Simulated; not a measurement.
## Ca: response to strain

The reference is Ca (space group I4/mmm, No. 139; a = 4.330 Å, c = 4.319 Å, so almost bcc; a cell from a computed database, its experimental status unchecked; relaxed with 0.1 eV smearing). Axes: x, y, z lie along a, b, c of the conventional cell.

Strains are applied to the cell and any free atomic positions relax; under biaxial strain the out-of-plane vector relaxes too.

Calculations: DFT with PBEsol, PAW potentials and a 420 eV plane-wave cutoff, no spin-orbit coupling.

Notes on the quantities. energy relative to the base: free energy F; pressure: mean of the normal stresses, compression positive.

```csv
change,energy relative to the base,volume per atom,pressure
base,0 meV/atom,40.49 Å³,0.0 GPa
"biaxial strain −2.76 %, plane normal [001], relaxed out of plane",___,40.68 Å³,-0.1 GPa
"biaxial strain −0.99 %, plane normal [001], relaxed out of plane",0.0 meV/atom,40.51 Å³,0.0 GPa
"biaxial strain +1.05 %, plane normal [001], relaxed out of plane",+0.1 meV/atom,40.58 Å³,0.0 GPa
uniaxial strain ε_yy = +5.77 %,+6.6 meV/atom,42.83 Å³,-0.9 GPa
uniaxial strain ε_zz = −3.32 %,___,39.15 Å³,0.6 GPa
tensor shear ε_yz = +3.25 %,+8.5 meV/atom,40.45 Å³,0.0 GPa
```

Complete the table.


- biaxial strain −2.76 %, plane normal [001], relaxed out of plane, energy relative to the base: -0.5 meV/atom
- uniaxial strain ε_zz = −3.32 %, energy relative to the base: +2.7 meV/atom

The reference is not the lowest-energy structure, though these rows leave open whether it is a shallow local minimum: the energy is lower at 2.76 % biaxial compression, which takes the nearly bcc cell towards fcc. Stability against other distortions, such as phonons, was not tested. This is not the structure that Ca has at room temperature and ambient pressure.
